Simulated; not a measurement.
Base system: Si in the diamond structure (space group Fd-3m, No. 227; a = 5.434 Å).

Structures relaxed with Kohn–Sham DFT with the PBEsol functional, run with PAW and 420 eV plane waves, without spin-orbit coupling.

Base:

Simulated powder pattern, Mo Kα, λ = 0.71073 Å (kinematic, ideal powder, no thermal factors, no anomalous dispersion; the 10 strongest lines at most, above 2 %, up to 2θ = 40°):

```csv
2θ (°),I/Imax (%),hkl
13.01,100,(111)
21.32,75,(220)
25.05,47,(311)
30.33,13,(400)
33.13,20,(331)
37.37,27,(422)
39.73,14,(511)
```

Modification: a fraction x = 0.75 of the Si sites is given to Mg, ordered in a cell of 8 atoms (starting symmetry C2/m) and fully relaxed.

Starting cell:

```
CELL_PARAMETERS angstrom
      0.00000    -6.49648     0.00000
      0.00000     0.00000    -6.49648
      6.49648     3.24824     3.24824
ATOMIC_POSITIONS crystal
  Mg 0.75000 0.75000 0.50000
  Si 0.25000 0.25000 0.50000
  Mg 0.50000 0.00000 0.00000
  Mg 0.00000 0.50000 0.00000
  Mg 0.62500 0.62500 0.75000
  Mg 0.12500 0.12500 0.75000
  Si 0.37500 0.87500 0.25000
  Mg 0.87500 0.37500 0.25000
```

Task: Predict the new powder pattern.

Result: 
Simulated powder pattern, Mo Kα, λ = 0.71073 Å (kinematic, ideal powder, no thermal factors, no anomalous dispersion; the 10 strongest lines at most, above 2 %, up to 2θ = 40°):

| 2θ (°) | d (Å) | I/Imax (%) | hkl |
|---|---|---|---|
| 16.36 | 2.497 | 11 | (310) |
| 16.59 | 2.463 | 100 | (221) |
| 16.72 | 2.444 | 34 | (131) |
| 16.75 | 2.440 | 15 | (040) |
| 19.04 | 2.148 | 12 | (311) |
| 19.41 | 2.108 | 25 | (002) |
| 26.38 | 1.557 | 13 | (350) |
| 31.05 | 1.328 | 13 | (531) |
| 32.36 | 1.275 | 13 | (223) |
| 32.96 | 1.253 | 13 | (352) |

The indices refer to each structure's own conventional cell; one index is shown for lines that coincide. The space group is now Cmcm (No. 63).

These are small ordered cells, not random alloys; other orderings at the same x differ. Stability against distortions was not tested. All final runs are without spin polarisation. Under x(Mg) = 0.75, 8 atoms, C2/m the cell changed shape so far that it is another structure.
